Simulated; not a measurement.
A geometry from early in the relaxation of CO on the 1x1 (10-10) surface of wurtzite GaN (cut with top plane Ga + N), one in a 2x1 cell, started at the site 'top N'.

Host crystal: wurtzite GaN, with a band gap (PBE, scalar-relativistic without spin-orbit coupling).

```
CELL_PARAMETERS angstrom
      6.43695     0.00000     0.00000
      0.00000     5.24310     0.00000
      0.00000     0.00000    28.50000
ATOMIC_POSITIONS crystal
  Ga 0.25000 0.02811 0.34683
  Ga 0.75000 0.02811 0.34683
  N  0.25000 0.37330 0.33765
  N  0.75000 0.37330 0.33765
  Ga 0.00000 0.49269 0.36591
  Ga 0.50000 0.49269 0.36591
  N  0.00000 0.86834 0.36879
  N  0.50000 0.86834 0.36879
  Ga 0.00000 0.00004 0.43656
  Ga 0.50000 0.00004 0.43656
  N  0.00000 0.37432 0.43473
  N  0.50000 0.37432 0.43473
  Ga 0.25000 0.49484 0.46645
  Ga 0.75000 0.49484 0.46645
  N  0.25000 0.87236 0.46737
  N  0.75000 0.87236 0.46737
  Ga 0.25000 0.99567 0.53330
  Ga 0.75000 0.99676 0.53266
  N  0.25000 0.37315 0.53271
  N  0.75000 0.37333 0.53251
  Ga 0.99944 0.50239 0.56296
  Ga 0.50056 0.50239 0.56296
  N  0.99814 0.87572 0.56415
  N  0.50186 0.87572 0.56415
  Ga 0.99696 0.99508 0.63184
  Ga 0.50304 0.99508 0.63184
  N  0.99818 0.36957 0.63083
  N  0.50182 0.36957 0.63083
  Ga 0.25000 0.52707 0.65078
  Ga 0.75000 0.53125 0.65295
  N  0.25000 0.87431 0.65743
  N  0.75000 0.87691 0.66201
  C  0.25000 0.75993 0.75764
  O  0.25000 0.89977 0.78922
```

Model: 34-atom slab, 9.3 Å thick at the start under the adsorbate (thin: gaps and levels are the slab's own), 3x4x1 mesh, Fermi-Dirac 0.01 eV, dipole correction, one frame; start symmetry kept, larger cells not searched; no spin, no spin-orbit, no U, no dispersion correction.

Which of the free atoms feel forces over three tenths of the largest in PBE, and what are they? Held atoms (counted from 1): 1, 2, 3, 4, 5, 6, 7, 8, 9, 10, 11, 12, 13, 14, 15, 16.



```csv
atom,Fx (eV/Å),Fy,Fz
C33,0.00,1.14,2.18
O34,0.00,-1.33,-2.02
```
